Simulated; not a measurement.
Defect: Ti vacancy in TiOs (Pm-3m), neutral cell. Method: PBE, PAW (plane waves to 420 eV).

36-site cell at the relaxed PBE lattice, a 2×2×3 k-point mesh shifted by half a step, smearing 0.10 eV, spin-restricted, no finite-size correction. No zero-point or tunnelling terms. Spin-orbit coupling is left out. Forms of the defect that were not tried may lie lower. The order of the sites in energy changes with the mesh.

Barriers: single points on a 3×3×5 k-point mesh shifted by half a step at the bands' geometries (they differ from the bands' own by up to 0.50 eV, and are uncertain by about as much).

Relaxed starting cell (atoms counted from 1):

```
CELL_PARAMETERS angstrom
      9.28390     0.00000     0.00000
      0.00000     9.28390     0.00000
      0.00000     0.00000     6.18926
ATOMIC_POSITIONS crystal
  Ti 0.16559 0.16611 0.75222
  Ti 0.16559 0.49305 0.25222
  Ti 0.16559 0.49714 0.75222
  Ti 0.16560 0.83916 0.25220
  Ti 0.16558 0.83507 0.75221
  Ti 0.49251 0.16611 0.25221
  Ti 0.49663 0.16611 0.75221
  Ti 0.49800 0.49852 0.25219
  Ti 0.49674 0.49725 0.75220
  Ti 0.49800 0.83369 0.25220
  Ti 0.49674 0.83496 0.75219
  Ti 0.83864 0.16610 0.25222
  Ti 0.83456 0.16611 0.75221
  Ti 0.83318 0.49851 0.25220
  Ti 0.83444 0.49725 0.75219
  Ti 0.83318 0.83369 0.25220
  Ti 0.83445 0.83497 0.75220
  Os 0.99895 0.99947 0.00160
  Os 0.99896 0.99948 0.50283
  Os 0.99896 0.33273 0.00162
  Os 0.99896 0.33273 0.50284
  Os 0.00024 0.66610 0.00318
  Os 0.00024 0.66610 0.50125
  Os 0.33222 0.99947 0.00160
  Os 0.33221 0.99947 0.50287
  Os 0.33222 0.33274 0.00158
  Os 0.33221 0.33273 0.50285
  Os 0.33095 0.66611 0.00317
  Os 0.33094 0.66610 0.50124
  Os 0.66558 0.00075 0.00317
  Os 0.66559 0.00075 0.50124
  Os 0.66559 0.33146 0.00318
  Os 0.66558 0.33146 0.50125
  Os 0.66559 0.66611 0.00279
  Os 0.66559 0.66610 0.50162
```

End state 1 differs by these moves (Å; atoms that move under 0.08 Å are left out):

```tsv
atom	element	Δx	Δy	Δz
1	Ti	0.05	-0.05	-0.09
25	Os	-1.49	1.49	-1.49
```

Give the forward and backward barriers to end state 1 at the level PBE, PAW.

forward 1.93 eV, backward 1.79 eV; at the saddle point atom 25 has neighbours 2 Os at 2.60, Os at 2.68; Ti at 2.63, 2 Ti at 2.67, 2 Ti at 3.08, Ti at 3.17 Å. The saddle point's order was not checked, and it lies on a symmetry element of the cell, where a band can be held.

End state 2 differs by these moves (Å; atoms that move under 0.08 Å are left out):

| atom | element | Δx | Δy | Δz |
|---|---|---|---|---|
| 2 | Ti | 0.00 | -2.98 | 0.00 |
| 4 | Ti | 0.00 | -0.12 | 0.00 |

Estimate the forward and backward barriers to end state 2 that PBE, PAW returns for this input.

forward 3.45 eV, backward 3.45 eV; at the saddle point atom 2 has neighbours 4 Os at 2.39 Å. The saddle point's order was not checked, and it lies on a symmetry element of the cell, where a band can be held.
